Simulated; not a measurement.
Consider the formation energy of CuAu (P4/mmm) from the elements. Reaction: Au (fcc) + Cu (fcc) → CuAu (P4/mmm). Negative: the products are lower in energy. The value is per atom of the solid.

CuAu (P4/mmm), 2 atoms in the cell; spin state with PBE: run without spin. Conventional cell: a = b = 2.8746 Å, c = 3.6325 Å, α = β = γ = 90.00°.

The program with PAW potentials; structures come from PBE relaxations, nuclei static, no net charge. The program runs with its default PAW set. Other levels take these structures. The lattices are those relaxed with PBE, so at other levels the solids can be strained, which adds to the spread. A dispersion term (D3(BJ), or D4 for r2SCAN) was computed beside these levels and is taken off wherever the name lacks it. The runs are scalar-relativistic, without spin-orbit coupling.

Measured enthalpy at 298 K, from tabulated formation enthalpies: -0.09 eV/atom (as tabulated in Nepal and co-workers, 2019, arXiv:1905.09348). It holds thermal and zero-point parts that the computed values lack, which would shift all levels alike, taken here as about 0.04 eV/atom at most.

Problem. How far does each level (PBE, LDA, PBEsol, RPBE, r2SCAN) fall from the measured value, and which comes closest?

Solution. 
| Level | computed (eV/atom) | computed less measured |
|---|---|---|
| PBEsol | -0.06 | 0.03 |
| RPBE | -0.06 | 0.03 |
| r2SCAN | -0.06 | 0.03 |
| PBE | -0.05 | 0.04 |
| LDA | -0.05 | 0.04 |

No single level comes closest: PBEsol, RPBE and r2SCAN tie at 0.03 eV/atom, with PBE and LDA barely behind at 0.04 eV/atom. A common shift within 0.04 eV/atom could change that order, so these numbers don't separate the levels. All five give too weak a binding of the alloy as the numbers stand.
